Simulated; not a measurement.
BaAg2GeS4, response to strain

The parent structure is BaAg₂GeS₄ (space group I-42m, No. 121; a = 6.726 Å, c = 8.050 Å). Axes: x, y, z lie along a, b, c of the conventional cell.

Strains are applied to the cell and any free atomic positions relax.

Computed with PBEsol, scalar-relativistic without spin-orbit coupling.

Notes on the quantities. energy relative to the base: free energy F.

| variant | volume per atom | band gap | energy relative to the base |
|---|---|---|---|
| base | 22.76 Å³ | 0.48 eV | 0 meV/atom |
| uniaxial strain ε_zz = +0.75 % | 22.94 Å³ | 0.50 eV | +0.2 meV/atom |
| uniaxial strain ε_zz = +1.50 % | 23.11 Å³ | 0.52 eV | +0.8 meV/atom |
| uniaxial strain ε_zz = +2.25 % | 23.28 Å³ | 0.54 eV | +1.7 meV/atom |
| uniaxial strain ε_zz = +3.00 % | 23.45 Å³ | 0.55 eV | +3.0 meV/atom |

Whether these cells are dynamically stable was not tested.
